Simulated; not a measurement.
A user runs the unnamed code on a sheet of TiSe₂ (3 atoms in the cell) and asks whether the run is sound. The aim is a self-consistent single point with DFT, PBE, plane waves, PAW files.

Cell that was meant: a = 3.6355 Å, b = 3.6355 Å, c = 16.9400 Å, α = 90.00°, β = 90.00°, γ = 120.00°.

Part of the input:

Unnamed-code input:
```yaml
    - [-1.81777200, 3.14847300, 0.00000000]
    - [0.00000000, 0.00000000, 16.94002300]
  atoms:
    - { symbol: Ti, position_ang: [0.00000000, 0.00000000, 0.50000172] }
    - { symbol: Se, position_ang: [0.33333374, 0.66666712, 0.58678546] }
    - { symbol: Se, position_ang: [0.66666583, 0.33333198, 0.41321798] }
kpoints:
  mp_grid:
    grid: [7, 7, 1]
```

Output, abridged:

```
WARN basis.ecutwfc = 420 eV, the default
WARN dft: RAYON_NUM_THREADS=1 ignored (pool sized by the plan → 1); use --threads N
   [... lines left out ...]
Bands: 27, of which v1, the nominal top of the filled ones, is band 22 counted from 1 (21 counted from 0)
Symmetry: 1 space group operations
Space group: P1 (ITA 1), of the structure as read, at distance tolerance 5.8e-5 Å
k-points: 25 of 49 (time reversal used)
Initial density: superposition of atomic densities (neutral atoms: chi_scale 0, normalization atom)
Initial wavefunctions: pseudopotential atomic-orbital guess
Eigensolver: davidson
Functional: x = pbe(κ = 0.804, μ = 0.2195149727645171), c = pbe(β = 0.06672455060314922)
SCF iter   1: F=—  HF=-10232.269678 eV  |F-HF|=—  |Δ(HF+E_count)|=         —  Δρ=2.95e-1  dr2=1.49e2  ethr=3.10e-3  ⟨swp⟩=30.2  Hψ=11331  notcnv=0
all-band conjugate gradients solve this SCF's bands
preconditioner: auto → Resta (q_TF=auto, 2.131 Å⁻¹)
   [... lines left out ...]
SCF iter  17: F=—  HF=-10263.980878 eV  |F-HF|=—  |Δ(HF+E_count)|=   1.23e-5  Δρ=4.25e-5  dr2=1.54e-6  ethr=3.46e-9  ⟨swp⟩=9.6  Hψ=4521  notcnv=0  defer=16
SCF iter  18: F=—  HF=-10263.980880 eV  |F-HF|=—  |Δ(HF+E_count)|=   2.38e-6  Δρ=9.33e-6  dr2=1.33e-7  ethr=3.46e-9  ⟨swp⟩=9.6  Hψ=4344  notcnv=0  defer=16
SCF iter  19: F=-10263.980880 eV  HF=-10263.980880 eV  |F-HF|=2.58e-9  |Δ(HF+E_count)|=   1.96e-7  Δρ=4.55e-6  dr2=3.29e-8  ethr=2.27e-10  ⟨swp⟩=38.6  Hψ=13975  notcnv=0
SCF 1 converged in 19 iterations: F = -10263.980880 eV  dr2 = 3.29e-8
Free energy (F): -10263.980880 eV
Internal energy: -10263.971465 eV  (E = F + TS)
E sigma→0 (E₀):  -10263.976173 eV
Entropy (-TS):   -0.009415 eV (-3.138 meV/atom)
Fermi energy:    1.266161 eV
--- Forces (eV/Å), atoms counted from 1 ---
  atom   1  Ti -3170.38634436 -3170.68424219     0.04890793
  atom   2  Se -6749.52034587  9919.47126799  4339.89219314
  atom   3  Se  9919.90684345 -6748.78828708 -4339.94043182
--- Stress (GPa, compression-positive) ---
     3608.351096    -985.108927   -1195.330086
     -985.109159    3608.595217    1195.249891
    -1195.330167    1195.250267     622.398719
  P = ⅓ Tr σ = 2613.1150 GPa (26131.150 kbar)
  The stress holds the Pulay correction. Without it, at fixed plane waves, as pw.x and ABINIT print it: P = 2594.6397 GPa
```

Task: Is this run sound? If not, what is wrong?

Result: The run is not sound. The fault is this: fractional positions typed under position_ang. The same three numbers mean different points as fractional and as Cartesian coordinates. To fix it, make label and numbers agree, by changing either. The run converged in 19 iterations without an error; against the sound input the free energy goes up by 1060 eV/atom and the largest force goes from 0.417 to 12760 eV/Å.

The sound input it was made from differs as follows (other fixes are possible):
```diff
-    - { symbol: Ti, position_ang: [0.00000000, 0.00000000, 0.50000172] }
-    - { symbol: Se, position_ang: [0.33333374, 0.66666712, 0.58678546] }
-    - { symbol: Se, position_ang: [0.66666583, 0.33333198, 0.41321798] }
+    - { symbol: Ti, position: [0.00000000, 0.00000000, 0.50000000] }
+    - { symbol: Se, position: [0.33333300, 0.66666700, 0.58677700] }
+    - { symbol: Se, position: [0.66666700, 0.33333300, 0.41322300] }
```

With that input, the run converged in 8 iterations: free energy E − TS (on the zero of these files) -13441.1520 eV; Fermi level (on the code's own zero) -0.40 eV; pressure averaged over the cell with its vacuum -0.12 GPa; largest force (vector length) 0.417 eV/Å (DFT, PBE, plane waves, PAW files).

On the sound input: the starting cell was generated: these elements placed on a structure prototype, without a prior relaxation; it need not be a known phase or ordering of this composition. Its lattice was rescaled in the plane by a random factor within 2.5 % of one. Spin polarisation is off, so a magnetic state, if there is one, cannot be reached.
